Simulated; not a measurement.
## Response to strain in PtS2

The reference is PtS$_{2}$ in the CdI2 type structure (space group P-3m1, No. 164; a = 3.5836 Å, c = 4.6568 Å; layered, stacked along the Cartesian z axis).

Strains are applied to the cell and any free atomic positions relax.

Level of theory: PBE-D3(BJ) (PAW; 420 eV plane waves; scalar-relativistic without spin-orbit coupling).

Candidates:
(a) isotropic strain −2.50 %
(b) isotropic strain +3.00 %
(c) isotropic strain −3.00 %
(d) isotropic strain +2.00 %
(e) isotropic strain −1.00 %

Notes on the quantities. energy relative to the base: free energy F.

Problem. Order them by energy relative to the base, lowest first.

Solution. (e) isotropic strain −1.00 % (+4.2 meV/atom), (d) isotropic strain +2.00 % (+15 meV/atom), (a) isotropic strain −2.50 % (+28 meV/atom), (b) isotropic strain +3.00 % (+33 meV/atom), (c) isotropic strain −3.00 % (+41 meV/atom)

Whether these cells are dynamically stable was not tested. The final runs are not spin-polarised.
